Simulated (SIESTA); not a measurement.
# Several settings converged on a (001) slab of TaS2 (cut from a parent of space group no. 164; 6 atoms in the cell)

```
CELL_PARAMETERS angstrom
      3.39301     0.00000     0.00000
     -1.69650     2.93843     0.00000
      0.00000     0.00000    23.22679
ATOMIC_POSITIONS crystal
  Ta 0.00000 0.00000 0.36683
  S  0.66667 0.33333 0.30138
  S  0.33333 0.66667 0.43227
  Ta 0.00000 0.00000 0.63318
  S  0.66667 0.33333 0.56773
  S  0.33333 0.66667 0.69862
```

Base method: GGA PBEsol, numerical atomic orbitals DZP, PseudoDojo PBEsol standard norm-conserving potentials (rewritten from UPF to PSML) (SIESTA 5.4.2).

Base settings: XC.functional = GGA; XC.authors = PBEsol; potentials = PseudoDojo PBEsol standard; PAO.BasisSize = DZP; PAO.EnergyShift = 0.01 Ry; MeshCutoff = 300 Ry; kgrid.MonkhorstPack = 5 5 1; OccupationFunction = MP; OccupationMPOrder = 0; ElectronicTemperature = 0.1 eV.

Core times come from one kind of shared machine, to one figure; runs under 30 s give none.

**The vacuum**

The mesh stays at the base's, so the ladder's end is converged at best in this setting alone.

Only quantities that move along the ladder and can be compared are tabulated; forces are left out, as grid noise moves with the cell.

```tsv
vacuum between outermost atoms (Å)	free energy less the last step's (meV/atom)
3.0	-36.73
4.0	-12.16
5.0	0.09
6.0	0.08
7.0	0.05
8.0	0.04
10.0	0.03
12.0	0.02
14.0	0.04
17.0	0.00
20.0	0.02
25.0	0.08
30.0	0.00
```

Smallest vacuum between outermost atoms (Å) that holds the free energy within 2 meV/atom of the last step, with all finer ones: 5.0; the step before is off by 12 meV/atom.

**The k-point mesh**

Only quantities that move along the ladder and can be compared are tabulated.

| kgrid.MonkhorstPack | free energy less the last step's (meV/atom) | largest difference of a force vector from the last step's (eV/Å) | core time / last (rough) |
|---|---|---|---|
| 2 2 1 | 393.89 | 0.856 | 0.4 |
| 3 3 1 | 32.94 | 0.173 | – |
| 4 4 1 | -11.15 | 0.043 | 0.4 |
| 5 5 1 | -6.68 | 0.105 | 0.3 |
| 6 6 1 | 9.18 | 0.140 | – |
| 7 7 1 | 11.18 | 0.055 | 0.4 |
| 8 8 1 | 6.56 | 0.017 | – |
| 10 10 1 | -1.30 | 0.003 | 0.3 |
| 11 11 1 | -1.80 | 0.024 | – |
| 13 13 1 | 0.21 | 0.010 | 0.3 |
| 15 15 1 | 0.28 | 0.005 | 0.3 |
| 18 18 1 | -0.12 | 0.006 | 0.3 |
| 21 21 1 | -0.08 | 0.002 | 0.5 |
| 24 24 1 | 0.04 | 0.001 | 0.5 |
| 29 29 1 | 0.00 | 0.000 | 1 |

Coarsest kgrid.MonkhorstPack that holds the forces within 0.005 eV/Å of the last step, with all finer ones: 21 21 1; the step before is off by 0.006 eV/Å.

Coarsest kgrid.MonkhorstPack that holds the free energy within 1 meV/atom of the last step, with all finer ones: 13 13 1, at about 0.3 of the last step's time; the step before is off by 1.8 meV/atom.

**The cutoff of the real-space grid**

The mesh stays at the base's, so the ladder's end is converged at best in this setting alone.

Only quantities that move along the ladder and can be compared are tabulated.

```csv
MeshCutoff,free energy less the last step's (meV/atom),largest difference of a force vector from the last step's (eV/Å)
150 Ry (166 Ry used),-1.44,0.005
180 Ry (184 Ry used),-1.35,0.009
210 Ry (239 Ry used),-0.39,0.003
255 Ry (288 Ry used),-0.37,0.001
300 Ry (320 Ry used),-0.21,0.007
360 Ry (373 Ry used),-0.11,0.005
450 Ry (461 Ry used),-0.01,0.003
600 Ry (664 Ry used),0.00,0.000
```

Coarsest MeshCutoff that holds the free energy within 1 meV/atom of the last step, with all finer ones: 210 Ry (239 Ry used); the step before is off by 1.3 meV/atom.

On the base run: the starting cell comes from a database of computed structures (which also holds hypothetical and non-ambient phases and stackings), without a prior relaxation at this level. The slab is cut from that crystal, and its faces are unrelaxed. Its lattice was rescaled by up to half a per cent. Spin polarisation is off. Values carry the incompleteness of an atom-centred basis. Without a gap this mesh is coarse (it stands for a supercell whose shortest in-plane vector is 17 Å).
